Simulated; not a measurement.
Start of a relaxation of (Zn,Cd)O alloy cell CdZnO2 (wurtzite start), prepared with a machine-learned potential:

```yaml
crystal:
  lattice:
    - [6.96423, 0.00053, -0.00001]
    - [0.00046, 6.02698, 0.00007]
    - [-0.00001, 0.00006, 5.56958]
  atoms:
    - { symbol: Zn, position: [0.00586, 0.32913, 0.99833] }
    - { symbol: Cd, position: [0.49440, 0.33128, 0.99410] }
    - { symbol: Zn, position: [0.24275, 0.84217, 0.99645] }
    - { symbol: Zn, position: [0.75688, 0.83116, 0.99849] }
    - { symbol: Zn, position: [0.24391, 0.16333, 0.49717] }
    - { symbol: Cd, position: [0.75580, 0.16531, 0.49773] }
    - { symbol: Cd, position: [0.49319, 0.67482, 0.49869] }
    - { symbol: Cd, position: [0.00739, 0.66261, 0.50087] }
    - { symbol: O, position: [0.02065, 0.32272, 0.35583] }
    - { symbol: O, position: [0.48046, 0.32154, 0.39661] }
    - { symbol: O, position: [0.24638, 0.86291, 0.35324] }
    - { symbol: O, position: [0.75290, 0.82630, 0.35160] }
    - { symbol: O, position: [0.22956, 0.15484, 0.86058] }
    - { symbol: O, position: [0.76953, 0.15550, 0.90115] }
    - { symbol: O, position: [0.49753, 0.69648, 0.90231] }
    - { symbol: O, position: [0.00279, 0.65990, 0.90486] }
```

Method: PBE (plane waves to 420 eV, PAW). Spin–orbit coupling is left out. Its k-point mesh 3×4×4, Fermi–Dirac width 0.01 eV.

Held fixed: nothing of the cell; free forces relaxed under 0.03 eV/Å.

**Question.** What does it relax into, and how much energy is released?

**Answer.** The energy falls by 0.017 eV, and the end has space group P1.

```yaml
crystal:
  lattice:
    - [6.93706, -0.00083, -0.00014]
    - [-0.00071, 5.98971, -0.00035]
    - [-0.00011, -0.00032, 5.56419]
  atoms:
    - { symbol: Zn, position: [0.00533, 0.32811, 0.99777] }
    - { symbol: Cd, position: [0.49300, 0.33025, 0.99454] }
    - { symbol: Zn, position: [0.24261, 0.84191, 0.99643] }
    - { symbol: Zn, position: [0.75660, 0.83103, 0.99947] }
    - { symbol: Zn, position: [0.24448, 0.16419, 0.49680] }
    - { symbol: Cd, position: [0.75743, 0.16540, 0.49754] }
    - { symbol: Cd, position: [0.49204, 0.67664, 0.49974] }
    - { symbol: Cd, position: [0.00870, 0.66310, 0.50219] }
    - { symbol: O, position: [0.02057, 0.32330, 0.35557] }
    - { symbol: O, position: [0.48220, 0.32247, 0.39711] }
    - { symbol: O, position: [0.24655, 0.86270, 0.35321] }
    - { symbol: O, position: [0.75335, 0.82508, 0.35380] }
    - { symbol: O, position: [0.22933, 0.15466, 0.85877] }
    - { symbol: O, position: [0.76804, 0.15587, 0.89958] }
    - { symbol: O, position: [0.49763, 0.69596, 0.90133] }
    - { symbol: O, position: [0.00213, 0.65933, 0.90415] }
```
